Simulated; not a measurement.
Worked sum: energy of one form of SiS2 over another

Subject: the energy of one form of SiS2 over another. The value is E(A) − E(B), in meV per atom.

A: SiS2 (I-42d), 6 atoms in the cell; this is a cell whose start was taken from, or built on, an entry of a structure database, and that this text hasn't matched to a measured one.
```xyz
6
Lattice="5.3963 0.0000 0.0000 0.0000 5.3963 0.0000 -2.6982 -2.6982 4.3829" Properties=species:S:1:pos:R:3 pbc="T T T"
Si     0.0000     2.6982     2.1915
Si     0.0000     0.0000     0.0000
S      1.3491     1.4450     3.2872
S      4.1432     1.3491     1.0957
S     -1.3491    -1.4450     3.2872
S      1.2532     4.0473     1.0957
```

B: SiS2 (Ibam), 6 atoms in the cell.
```
CELL_PARAMETERS angstrom
      0.00000     0.00000     5.52668
      5.42170     0.00000     0.00000
     -2.71085     4.76771    -2.76334
ATOMIC_POSITIONS crystal
  Si 0.75000 0.00000 0.00000
  Si 0.25000 0.00000 0.00000
  S  0.11932 0.33618 0.23864
  S  0.88068 0.66382 0.76136
  S  0.38068 0.09754 0.76136
  S  0.61932 0.90246 0.23864
```

The program with PAW potentials; structures come from PBE+D3(BJ) relaxations, nuclei static, no net charge. The program runs with its PAW set soft_1. Other levels take these structures. The lattices are those relaxed with PBE+D3(BJ), so at other levels the solids can be strained, which adds to the spread. The PBE runs included a D3(BJ) dispersion term, which is taken off here; RPBE was run without one. The order hangs on this term: with it left in, PBE+D3(BJ) puts A slightly below B (-4885.2683 against -4885.2436 eV per cell).

Total energies of the cells in eV, at zero smearing width. They compare only within one column; the weights balance every element.

| cell | atoms | weight | PBE | RPBE |
|---|---|---|---|---|
| A: SiS2 (I-42d) | 6 | +1 | -4883.56505 | -4903.57796 |
| B: SiS2 (Ibam) | 6 | −1 | -4883.76548 | -4903.96580 |

PBE: (-4883.56505) − (-4883.76548) = 0.200 eV; dividing by 6 atoms gives 33 meV/atom.

RPBE: (-4903.57796) − (-4903.96580) = 0.388 eV; dividing by 6 atoms gives 65 meV/atom.

What follows from the PBE value: Against the thermal energy at 300 K, k_BT = 25.9 meV, the difference of 33.4 meV per atom is 1.3 k_BT. To turn the order at 1000 K, where k_BT = 86.2 meV, the higher one would need 0.39 k_B per atom more entropy.
